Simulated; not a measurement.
# What pressure −2 GPa does to hypothetical fluorite HfGe2

Take HfGe2 in the fluorite structure (space group Fm-3m, No. 225; a = 6.357 Å; a hypothetical phase, not in the database extracts checked) as the base.

Now apply this change: a negative pressure, −2 GPa.

Calculations: PBEsol/PAW, spin-orbit coupling left out, earlier PAW set. Γ-centred 13×13×13 mesh, Fermi–Dirac width 0.05 eV.

The volume per atom increases by 0.532 Å³ (21.40 Å³ → 21.94 Å³) and the density shrinks by 0.20 g/cm³, from 8.37 g/cm³ to 8.17 g/cm³. The lattice parameter a grows by 0.052 Å to 6.409 Å and the shortest interatomic distance increases by 0.0226 Å (2.753 Å → 2.775 Å). The enthalpy H = E + PV relative to the base's energy amounts to -0.27 eV/atom and the band gap remains zero.

Cost of the whole job for the changed cell (relaxation, final SCF and bands): roughly 27 core-seconds.

Load acts through the strain it causes; cell and atoms are relaxed under it. No phonon test of stability was made. All final runs are without spin polarisation. The density of states at the Fermi level is moderate, about 0.77 states/eV/atom under the load.
